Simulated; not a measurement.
Sr4N2O (model structure, started from the Ca4P2O type, I4/mmm, No. 139, 7 atoms in the cell) was calculated with PBE+SOC (plane waves, PAW).

Numerical settings: plane-wave cutoff 520 eV, 16×16×16 k mesh, Fermi–Dirac smearing 0.05 eV, PAW data made under PBE.

Cell (relaxed with PBEsol):

```yaml
crystal:
  lattice:
    - [-2.31572, 2.31572, 6.81279]
    - [2.31572, -2.31572, 6.81279]
    - [2.31572, 2.31572, -6.81279]
  atoms:
    - { symbol: Sr, position: [0.80765, 0.80765, 0.00000] }
    - { symbol: Sr, position: [0.19235, 0.19235, 0.00000] }
    - { symbol: Sr, position: [0.50000, 0.00000, 0.50000] }
    - { symbol: Sr, position: [0.00000, 0.50000, 0.50000] }
    - { symbol: N, position: [0.62952, 0.62952, 0.00000] }
    - { symbol: N, position: [0.37048, 0.37048, 0.00000] }
    - { symbol: O, position: [0.00000, 0.00000, 0.00000] }
```

Problem. Estimate the band gap and smallest direct gap on the k points sampled that the calculation returns.

Solution. 
- band gap: 0.02 eV (under three smearing widths, so not firm)
- smallest direct gap on the k points sampled: 0.03 eV (under three smearing widths, so not firm)

Note: the relaxation could raise the start's symmetry but not lower it, so the cell can be a saddle point; cell and atoms aren't relaxed at this level (largest force component 0.03 eV/Å, pressure 2.8 GPa).

The computed numbers hold no vibrational or temperature effects.

A model structure was made by putting elements into a prototype or built by hand; it is no filed structure, need not be a known phase, and can be a saddle point held by its symmetry.
